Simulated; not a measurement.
# Point defect B on the Si site + B interstitial started as a split pair with B in silicon

These are PBE, PAW (plane waves to 420 eV) values and carry that method's errors. Cell: 216 sites, 3×3×3 repeats of a cell of 8 atoms; final energies on a 2×2×2 shifted mesh. Sites at the start: the Si site; sharing that site along <110>. Charged cells carry a point-charge image correction with potential alignment at far atoms. Dielectric constants: PBE linear response of the host. Host gap at this level: 0.61 eV. A cell of this size leaves errors of a few tenths of an eV. PBE underestimates the host's gap, which shifts levels and can delocalise carriers. Spin–orbit coupling is left out. Each state is the lowest found from its start.

Formation energies E_f are given with the Fermi level at the valence-band maximum. Chemical conditions: host crystal and elements as references (Δμ(Si) = 0.00 eV, Δμ(B) = 0.00 eV; B taken from its element, since no compound that bounds it was computed at this level; only phases computed here count, gases as isolated molecules at 0 K). Reference phases: B: alpha boron, Si: silicon.

The name describes the start; the neighbours show where the atoms ended.

Charges with a result: +1, 0, −1. Others weren't obtained, and one of them could lie lower, also by skipping a charge.

| charge | moment (μB) | point group | largest move off a lattice site (Å) | neighbours of the last B atom of the defect at the end (Å) | image correction with alignment (eV) | E_f, host crystal and elements as references (eV) |
|---|---|---|---|---|---|---|
| +1† | quenched | – | 0.78 | B 1.56, Si 2.00, Si 2.00, Si 2.95, Si 2.96 | 0.05 | – |
| 0 | not spin-polarised | D2d | 0.78 | B 1.56, Si 2.00, Si 2.00, Si 2.95, Si 2.96 | 0.00 | 2.47 |
| −1† | quenched | – | 0.78 | B 1.56, Si 2.00, Si 2.00, Si 2.95, Si 2.95 | 0.07 | – |

† Not settled in this cell, so no level is given: charge +1: a level filled in part, carriers not clearly localised, level within 0.1 eV of a band edge or past it; charge −1: a level filled in part, carriers not clearly localised, level within 0.1 eV of a band edge or past it.

Point groups are those of the whole cell at tolerances of 0.03 and 0.1 Å ("near" where only the looser one holds); none is given for unsettled states.

Starting moments that weren't kept: charge +1 began with 1 μB and ended with 0.0; charge −1 began with 1 μB and ended with 0.0.
